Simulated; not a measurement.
Take KNbO$_{3}$ in the cubic perovskite structure (space group Pm-3m, No. 221; a = 4.026 Å) as the base. Axes: x, y, z lie along the cube axes.

The values are results of an electronic-structure code, PBE, PAW, cutoff 420 eV, scalar-relativistic without spin-orbit coupling, not measurements.

Perturbation: an isotropic linear strain of +1.32 %, atoms relaxed at fixed cell.

Predict the stress tensor and what it implies for the stiffness.

Stress of the strained cell less that of the base (GPa, compression positive):
```
  -6.32    0.00    0.00
   0.00   -6.32    0.00
   0.00    0.00   -6.32
```

Then B = −ΔP/(ΔV/V₀) with ΔV/V₀ = 0.0401 gives secant stiffness values (nonlinear terms included at this strain): B ≈ 158 GPa.

As a check, the harmonic strain energy −½ V₀ Δσ:ε is 10 meV/atom; the computed energy rise is 11 meV/atom.

Whether these cells are dynamically stable was not tested. Many cubic perovskites are stable only at high temperature; tilts and polar distortions were not tested. This is not the structure that KNbO3 has at room temperature and ambient pressure.
